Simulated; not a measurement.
BeTe: response to strain

The parent structure is BeTe in the zinc blende structure (space group F-43m, No. 216).

```
CELL_PARAMETERS angstrom
      0.00000     2.83183     2.83183
      2.83183     0.00000     2.83183
      2.83183     2.83183     0.00000
ATOMIC_POSITIONS crystal
  Te 0.75000 0.75000 0.75000
  Be 0.00000 0.00000 0.00000
```

Cartesian axes are those of the cell as printed.

Strains are applied to the cell and any free atomic positions relax; under biaxial strain the out-of-plane vector relaxes too.

Computed with PBE, PAW, 420 eV (without spin-orbit coupling).

Notes on the quantities. pressure: mean of the normal stresses, compression positive.

```csv
variant,pressure,volume per atom,band gap,gap character
base,0.00 GPa,22.71 Å³,2.03 eV,"indirect, Γ → X"
"biaxial strain −3.68 %, plane normal [001], relaxed out of plane",2.98 GPa,21.64 Å³,1.63 eV,"indirect, Γ → X"
"biaxial strain +2.12 %, plane normal [111], relaxed out of plane",-1.77 GPa,23.50 Å³,1.96 eV,"indirect, Γ → F"
isotropic strain +4.67 %,-5.87 GPa,26.04 Å³,2.31 eV,"indirect, Γ → X"
uniaxial strain ε_xx = +1.09 %,-0.60 GPa,22.96 Å³,2.01 eV,"indirect, Γ → X"
uniaxial strain ε_yy = +3.13 %,___,23.42 Å³,___,"indirect, Γ → X"
```

Task: Fill in the withheld entries from the trend.

Result: 
- uniaxial strain ε_yy = +3.13 %, pressure: -1.64 GPa
- uniaxial strain ε_yy = +3.13 %, band gap: 1.98 eV

With Te present, leaving out spin-orbit coupling can change the band edges. Whether these cells are dynamically stable was not tested. Labels are those of the standard path for the cell's own space group.
